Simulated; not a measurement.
Surface energy of the (110) surface of alpha gallium in its 1x1 cell, outermost plane spacing 0.74 Å in the ideal cut, worked from total energies, which count from the potentials' own zero.

Computed with PBE (plane waves to 420 eV, PAW).

Set-up: 12 atoms, 10.6 Å thick at the start; mesh 9x8x1; 0.1 eV smearing; dipole correction on; all atoms relaxed; start symmetry kept, larger cells not searched; no spin, no spin-orbit, no U.

```csv
quantity,value
"slab, Ga12",-45394.5029 eV
"bulk cell, Ga4, on the slab's in-plane mesh",-15132.0787 eV
area of one face,20.613 Å²
```

What surface energy follows, as the mean over the slab's two faces?

the slab holds N = 3 bulk cells, so E(slab) − N·E(bulk) = 1.733 eV. Divided by 2A = 41.23 Å² this is 42.0 meV/Å², and with 1 eV/Å² = 16.02 J/m², γ = 0.67 J/m².
